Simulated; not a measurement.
## Migration barriers: interstitial K in K2GeF6 (P-3m1), charge state +1

Defect migration in K2GeF6 (P-3m1): interstitial K, charge state +1. Level of theory: PBE, PAW (plane waves to 420 eV).

Cell of 72 host sites held at the relaxed PBE lattice; the Γ point alone; Fermi-Dirac width 0.01 eV, spin-restricted; finite-size errors left in. Energies are static. The charge state is imposed; whether it is stable for some Fermi level was not computed. Sites that were not tried may lie lower.

Barriers: single points on a 2×2×2 k-point mesh shifted by half a step along c at the bands' geometries.

| Route | Start site over the lowest site run (eV) | Hop (Å) | Forward barrier (eV) | Backward barrier (eV) | Neighbours at the start | Neighbours at the saddle | Saddle order | Forward, on the band's own sampling (eV) |
|---|---|---|---|---|---|---|---|---|
| a concerted move, in which K travels most (a rearrangement that moves the defect's centre by under 1 Å) | 0.00 | 0.97 | 0.09 | 0.09 | 2 F at 2.46, F at 2.55, F at 2.56, 2 F at 2.66; K at 2.90, K at 2.90 Å | 2 F at 2.47, 2 F at 2.48, F at 3.18; K at 2.88, K at 2.90 Å | not checked, on a symmetry element | 0.09 |

The move in the table is a local rearrangement. No route that carries K on through the crystal is shown, so 0.09 eV is not the barrier to long-range diffusion. Paths come from nudged elastic bands with a climbing image.  A band can be held on a symmetry element, so unchecked saddle points there may be too high. A further band (a concerted move, in which K travels most (a rearrangement that moves the defect's centre by under 1 Å), 0.74 Å) gave 0.006 eV forward on its own sampling, 0.006 eV above the lowest site run, but it is nearly flat, so it is not taken as a result. 1 more band(s) gave no usable saddle point.

The whole set of runs took around 1.5 core-hours (rough).
